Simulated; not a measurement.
Consider AlP in the zinc blende structure (space group F-43m, No. 216; a = 5.508 Å). Axes: x, y, z lie along the cube axes.

All numbers come from plane-wave PAW DFT at the PBE level (unnamed code 420 eV), no spin-orbit coupling.

Strains are applied to the cell and any free atomic positions relax.

One change was made to it. Results:

The smallest direct gap increases by 0.10 eV to 3.19 eV; the shortest interatomic distance shrinks by 0.016 Å, from 2.385 Å to 2.369 Å.

Problem. Name the change that was made.
A. uniaxial strain ε_xx = −0.29 %
B. strain tensor (xx, yy, zz, yz, xz, xy) = (+0.04, −0.80, −0.25, −0.41, −0.59, −0.83) %
C. isotropic strain −4.11 %
D. uniaxial strain ε_zz = −1.97 %

Solution. D, uniaxial strain ε_zz = −1.97 %. For comparison, the smallest direct gap in the other runs: uniaxial strain ε_xx = −0.29 % gives 3.10 eV; strain tensor (xx, yy, zz, yz, xz, xy) = (+0.04, −0.80, −0.25, −0.41, −0.59, −0.83) % gives 3.04 eV; isotropic strain −4.11 % gives 3.68 eV.

Whether these cells are dynamically stable was not tested.
